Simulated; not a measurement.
For YN (rocksalt structure, Fm-3m, No. 225), PBEsol (plane waves, PAW) gives:

| Property | Value |
|---|---|
| lattice parameter a | 4.856 Å |
| band gap | 0.07 eV |

**Question.** What does r²SCAN+rVV10 (PAW) give for the same quantities?

**Answer.** 
- lattice constant a: 4.884 Å (increases by 0.6 %)
- band gap: 0.54 eV (grows by 0.47 eV)

Changes are worked out from the printed values.

Unless a cell is named, each level is at its own relaxed cell (PBEsol 14.32, r²SCAN+rVV10 14.56 Å³/atom).

Spin–orbit coupling is included only where a level's name says +SOC; with heavier elements it mostly lowers gaps and can invert bands. Density-functional gaps are differences of (generalised) Kohn–Sham levels.

The program's density-functional and Hartree–Fock values are scalar-relativistic unless marked +SOC, with PAW data made under PBE.

The starting cell was made by putting Y and N on the sites of the HgO type; it relaxed to rocksalt, the known structure of YN.

The program is an electronic-structure code.
